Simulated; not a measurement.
## Si vacancy + O on the C site in 3C silicon carbide

All values below come from PBE, PAW (plane waves to 420 eV). Cell: 64 sites, 2×2×2; final energies on a 2×2×2 shifted mesh. Sites at the start: the Si site; C 1.90 Å away. Charged cells carry a point-charge image correction with potential alignment at far atoms. Dielectric constants: PBE linear response of the host. Host gap at this level: 1.37 eV. A cell of this size leaves errors of a few tenths of an eV. PBE underestimates the host's gap, which shifts levels and can delocalise carriers. Spin–orbit coupling is left out. Each state is the lowest found from its start.

Formation energies E_f are given with the Fermi level at the valence-band maximum. Chemical conditions: C-rich (Δμ(C) = 0.00 eV, Δμ(Si) = -0.41 eV, Δμ(O) = -3.97 eV, bounded by alpha cristobalite; only phases computed here count, gases as isolated molecules at 0 K); Si-rich (Δμ(C) = -0.41 eV, Δμ(Si) = 0.00 eV, Δμ(O) = -4.17 eV, bounded by alpha cristobalite; only phases computed here count, gases as isolated molecules at 0 K). Reference phases: C: graphite, O: O2 molecule in a box, Si: silicon.

| charge | moment (μB) | largest move off a lattice site (Å) | image correction with alignment (eV) | E_f, C-rich (eV) | E_f, Si-rich (eV) | above the lowest spin state (eV) |
|---|---|---|---|---|---|---|
| +1 | 1.0 | 0.27 | -0.18 | 5.37 | 5.57 | 0.00 |
| 0 | 2.0 | 0.28 | 0.00 | 5.88 | 6.08 | 0.00 |
| 0† | not spin-polarised | 0.28 | 0.00 | 6.05 | 6.25 | 0.17 |
| −1* | 1.0 | 0.28 | – | – | – | 0.00 |
| −1* | 1.0 | 0.28 | – | – | – | 0.00 |

* At this level, electrons at charge −1 lie above the host's conduction-band minimum. Such a state may be shallow or a defect state resonant with the band, and this cell gives it no level in the gap. Both starts ended with the same moment.

† Higher in energy than the state with 2 μB, and not settled: a run without spin polarisation doesn't describe a true open-shell singlet, so the difference isn't a singlet–triplet splitting.

Starting moments that weren't kept: charge −1 began with 3 μB and ended with 1.0.

Transition levels above the valence-band maximum: ε(+1/0) = 0.51 eV. On the lower envelope of the bound states, inside the gap: (+1/0) at 0.51 eV.

Flagged in the runs: a strain field that reaches the edge of the cell.

All states together cost roughly 90 core-minutes.
